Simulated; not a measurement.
# BP (model structure, started from the CsCl type, Pm-3m, No. 221, 2 atoms in the cell): formation enthalpy by level of theory

No measured value is used here.

| level (code) | value (eV/atom) |
|---|---|
| PBE | 1.413 |
| PBEsol | 1.295 |
| PBE-D3(BJ) | 1.318 |
| r²SCAN | 1.625 |

PBE, PBEsol, PBE-D3(BJ), r²SCAN: an element's reference phase differs from the standard state of thermochemical tables. Each level is taken at its own relaxed cell. The program's density-functional and Hartree–Fock values are scalar-relativistic unless marked +SOC, with PAW data made under PBE.

A model structure was made by putting elements into a prototype or built by hand; it is no filed structure, need not be a known phase, and can be a saddle point held by its symmetry.

The program is a code for electronic structure.
